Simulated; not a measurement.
Consider AlP in the zinc blende structure (space group F-43m, No. 216; a = 5.479 Å).

Perturbation: a hydrostatic pressure of 9 GPa.

Levels (PAW): r2SCAN (500 eV, without spin-orbit coupling); HSE06+SOC (420 eV, with spin-orbit coupling).

The geometry is relaxed with r2SCAN.

| Property | Result |
|---|---|
| r2SCAN lowest conduction level above the VBM at special points | X 1.76 eV; U 2.73 eV; K 2.73 eV; Γ 4.69 eV |
| r2SCAN valence-band top at Γ | 0.00, 0.00, 0.00 eV |

With HSE06+SOC at the same geometry, the lowest conduction level above the VBM at special points becomes X 2.09 eV; U 3.10 eV; K 3.10 eV; Γ 4.90 eV (r2SCAN: X 1.76 eV; U 2.73 eV; K 2.73 eV; Γ 4.69 eV); the valence-band top at Γ (three highest Kramers pairs, from the VBM) goes from 0.00, 0.00, 0.00 eV to 0.00, 0.00, -0.07 eV. The threefold valence maximum splits by Δso ≈ 0.07 eV.

Single points use the geometry relaxed with r2SCAN. Their cutoffs differ, which shifts pressures a little. HSE06 was sampled on its mesh, a few special points and the semilocal edge points, so its gap is an upper bound. The spin-orbit shifts are approximate. The levels and masses belong to the bands next to the band gap. Load acts through the strain it causes; cell and atoms are relaxed under it. Whether these cells are dynamically stable was not tested. Tetrahedral semiconductors of this kind turn to denser phases somewhere between about 1 and 50 GPa; those were not computed, so compressed cells here can lie past the real transition.
